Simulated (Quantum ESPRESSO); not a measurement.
Output of a Quantum ESPRESSO run (abridged):

```
     Message from routine setup:
     using ibrav=0 with symmetry is DISCOURAGED, use correct ibrav instead
     G-vector sticks info
     --------------------
     sticks:   dense  smooth     PW     G-vecs:    dense   smooth      PW
     Sum        1633    1313    407                91325    65405   11211

     bravais-lattice index     =            0
     lattice parameter (alat)  =      14.0677  a.u.
     unit-cell volume          =    1912.8423 (a.u.)^3
     number of atoms/cell      =           10
     number of atomic types    =            2
     number of electrons       =        56.00
     number of Kohn-Sham states=           34
     kinetic-energy cutoff     =      40.0000  Ry
     charge density cutoff     =     200.0000  Ry
     scf convergence threshold =      1.0E-11
     mixing beta               =       0.7000
     number of iterations used =            8  plain     mixing
     Exchange-correlation= SLA  PW   PSX  PSC
                           (   1   4  10   8   0   0   0)

     crystal axes: (cart. coord. in units of alat)
               a(1) = (   0.962953  -0.269670   0.000000 )
               a(2) = (   0.962953   0.269670   0.000000 )
               a(3) = (  -0.117140   0.000000   1.322956 )

     reciprocal axes: (cart. coord. in units 2 pi/alat)
               b(1) = (  0.519236 -1.854119  0.045975 )
               b(2) = (  0.519236  1.854119  0.045975 )
               b(3) = ( -0.000000  0.000000  0.755883 )

     ./as_pbesol_v1.uspp.F.UPF
     Pseudo is Ultrasoft + core correction, Zval =  5.0
     Using radial grid of  875 points,  6 beta functions with:
     Q(r) pseudized with  8 coefficients,  rinner =    1.300   1.300   1.300
                                                       1.300   1.300

     ./te_pbesol_v1.uspp.F.UPF
     Pseudo is Ultrasoft + core correction, Zval =  6.0
     Using radial grid of  891 points,  5 beta functions with:
     Q(r) pseudized with  6 coefficients,  rinner =    1.800   1.800   1.800
                                                       1.800   1.800

     atomic species   valence    mass     pseudopotential
     As                5.00    74.92160     As( 1.00)
     Te                6.00   127.60000     Te( 1.00)

      4 Sym. Ops., with inversion, found

   Cartesian axes

     site n.     atom                  positions (alat units)
         1        As     tau(   1) = (   1.1287992   0.0000000   0.5826299  )
         2        As     tau(   2) = (   0.6799666   0.0000000   0.7403263  )
         3        As     tau(   3) = (   0.3706138   0.0000000   0.1862722  )
         4        As     tau(   4) = (   1.4381521   0.0000000   1.1366839  )
         5        Te     tau(   5) = (   0.0218755   0.0000000   0.3815406  )
         6        Te     tau(   6) = (   1.7868903   0.0000000   0.9414156  )
         7        Te     tau(   7) = (   1.4584568   0.0000000   0.4505989  )
         8        Te     tau(   8) = (   0.3503090   0.0000000   0.8723573  )
         9        Te     tau(   9) = (   0.7173847   0.0000000   0.0480233  )
        10        Te     tau(  10) = (   1.0913812   0.0000000   1.2749329  )

     number of k points=    34  Marzari-Vanderbilt smearing, width (Ry)=  0.0147
                       cart. coord. in units 2pi/alat
        k(    1) = (   0.0000000   0.0000000   0.0000000), wk =   0.0185185
        k(    2) = (   0.0000000   0.0000000   0.2519610), wk =   0.0370370
        k(    3) = (   0.0865394   0.3090199   0.0076625), wk =   0.0740741
   [... 31 lines left out ...]

     Dense  grid:    91325 G-vectors     FFT dimensions: (  64,  64,  90)

     Smooth grid:    65405 G-vectors     FFT dimensions: (  60,  60,  75)

     Initial potential from superposition of free atoms

     starting charge      55.9979, renormalised to      56.0000

     Self-consistent Calculation

     iteration #  1     ecut=    40.00 Ry     beta= 0.70
     Davidson diagonalization with overlap
     ethr =  1.00E-02,  avg # of iterations =  2.0
     Minimization algorithm failed to find Fermi energy: reverting to bisection
     Possible cause: smearing is larger than the electronic band-gap.

     Threshold (ethr) on eigenvalues was too large:
     Diagonalizing with lowered threshold

     Davidson diagonalization with overlap
     ethr =  7.56E-05,  avg # of iterations =  5.1
     Minimization algorithm failed to find Fermi energy: reverting to bisection
     Possible cause: smearing is larger than the electronic band-gap.

     total energy              =    -318.53549761 Ry
     estimated scf accuracy    <       0.04092111 Ry

     iteration #  2     ecut=    40.00 Ry     beta= 0.70
     Davidson diagonalization with overlap
     ethr =  7.31E-05,  avg # of iterations =  4.1

     total energy              =    -318.53352791 Ry
     estimated scf accuracy    <       0.02029050 Ry

     iteration #  3     ecut=    40.00 Ry     beta= 0.70
     Davidson diagonalization with overlap
     ethr =  3.62E-05,  avg # of iterations =  4.3
     Minimization algorithm failed to find Fermi energy: reverting to bisection
     Possible cause: smearing is larger than the electronic band-gap.

     total energy              =    -318.53763240 Ry
     estimated scf accuracy    <       0.01933312 Ry

   [... 10 blocks of this kind left out ...]

     iteration # 14     ecut=    40.00 Ry     beta= 0.70
     Davidson diagonalization with overlap
     ethr =  1.00E-13,  avg # of iterations =  5.3
     Minimization algorithm failed to find Fermi energy: reverting to bisection
     Possible cause: smearing is larger than the electronic band-gap.

     total energy              =    -318.54131225 Ry
     estimated scf accuracy    <          2.4E-11 Ry

     iteration # 15     ecut=    40.00 Ry     beta= 0.70
     Davidson diagonalization with overlap
     ethr =  1.00E-13,  avg # of iterations =  1.3
     Minimization algorithm failed to find Fermi energy: reverting to bisection
     Possible cause: smearing is larger than the electronic band-gap.

     End of self-consistent calculation

          k = 0.0000 0.0000 0.0000 (  8173 PWs)   bands (ev):

    -7.6916  -6.7476  -6.6183  -5.3791  -5.0086  -4.8204  -3.4727  -2.7774
    -2.6794  -1.9792   0.5331   2.5079   2.5256   2.6464   2.9244   3.3173
     3.3444   3.8070   3.9674   4.2909   4.4342   5.1069   5.4725   5.5815
     5.6082   5.7370   5.8251   5.8596   7.3250   7.6322   7.9117   8.0455
     8.0855   8.1690

          k = 0.0000 0.0000 0.2520 (  8171 PWs)   bands (ev):

    -7.5654  -7.2050  -6.2487  -5.3499  -4.9647  -4.7059  -3.8902  -3.0819
    -2.2852  -1.7954   0.7720   1.4773   2.4825   3.0278   3.1514   3.2553
     3.6089   3.7649   3.8368   4.5156   4.6932   5.0722   5.2021   5.3094
     5.6430   6.0115   6.0493   6.2939   6.7147   7.4485   7.5192   7.7377
     7.8465   8.2688

   [... 32 blocks of this kind left out ...]

     the Fermi energy is     6.3708 ev

!    total energy              =    -318.54131225 Ry
     estimated scf accuracy    <          4.2E-12 Ry
     smearing contrib. (-TS)   =       0.00197155 Ry
     internal energy E=F+TS    =    -318.54328380 Ry

     The total energy is F=E-TS. E is the sum of the following terms:
     one-electron contribution =      32.65345740 Ry
     hartree contribution      =      10.98902811 Ry
     xc contribution           =    -210.86900500 Ry
     ewald contribution        =    -151.31676431 Ry

     convergence has been achieved in  15 iterations

     Forces acting on atoms (cartesian axes, Ry/au):

     atom    1 type  1   force =     0.00105641    0.00000000    0.01477705
     atom    2 type  1   force =    -0.00105641    0.00000000   -0.01477705
     atom    3 type  1   force =     0.00221084    0.00000000    0.00457276
     atom    4 type  1   force =    -0.00221084    0.00000000   -0.00457276
     atom    5 type  2   force =    -0.00228297    0.00000000   -0.01085463
     atom    6 type  2   force =     0.00228297    0.00000000    0.01085463
     atom    7 type  2   force =     0.00637369    0.00000000   -0.00562853
     atom    8 type  2   force =    -0.00637369    0.00000000    0.00562853
     atom    9 type  2   force =    -0.00052131    0.00000000    0.00096481
     atom   10 type  2   force =     0.00052131    0.00000000   -0.00096481

     Total force =     0.029726     Total SCF correction =     0.000004

          total   stress  (Ry/bohr**3)                   (kbar)     P=       -3.71
  -0.00002637   0.00000000  -0.00001727           -3.88        0.00       -2.54
  -0.00000000  -0.00001620   0.00000000           -0.00       -2.38        0.00
  -0.00001727   0.00000000  -0.00003313           -2.54        0.00       -4.87

   JOB DONE.
```

Q: Write an input that gives this output.

A: Other spellings and defaults could give the same log, and not every line can be read from it. The input that was run (DFT, PBEsol, plane waves, GBRV 1.5 ultrasoft (PBESOL) pseudopotentials):

```fortran
&control
    calculation = 'scf'
    prefix = 'pwscf'
    outdir = './tmp/'
    pseudo_dir = './'
    tprnfor = .true.
    tstress = .true.
/
&system
    ibrav = 0
    nat = 10
    ntyp = 2
    ecutwfc = 40
    ecutrho = 200
    occupations = 'smearing'
    smearing = 'cold'
    degauss = 0.0147
/
&electrons
    conv_thr = 1.0e-11
/
ATOMIC_SPECIES
As    74.9216  as_pbesol_v1.uspp.F.UPF
Te   127.6000  te_pbesol_v1.uspp.F.UPF
CELL_PARAMETERS angstrom
   7.1685000000    -2.0075000000     0.0000000000
   7.1685000000     2.0075000000     0.0000000000
  -0.8720230000     0.0000000000     9.8484690000
ATOMIC_POSITIONS crystal
As    0.6129000000    0.6129000000    0.4404000000
As    0.3871000000    0.3871000000    0.5596000000
As    0.2010000000    0.2010000000    0.1408000000
As    0.7990000000    0.7990000000    0.8592000000
Te    0.0289000000    0.0289000000    0.2884000000
Te    0.9711000000    0.9711000000    0.7116000000
Te    0.7780000000    0.7780000000    0.3406000000
Te    0.2220000000    0.2220000000    0.6594000000
Te    0.3747000000    0.3747000000    0.0363000000
Te    0.6253000000    0.6253000000    0.9637000000
K_POINTS automatic
6 6 3  0 0 0
```

The starting cell comes from a database of published, mostly measured structures (it also holds non-ambient and calculated ones), without a prior relaxation at this level. The run gives no clean gap (levels at the Fermi energy touch, overlap or are partly filled at this smearing), which alone does not show that the compound is a metal.
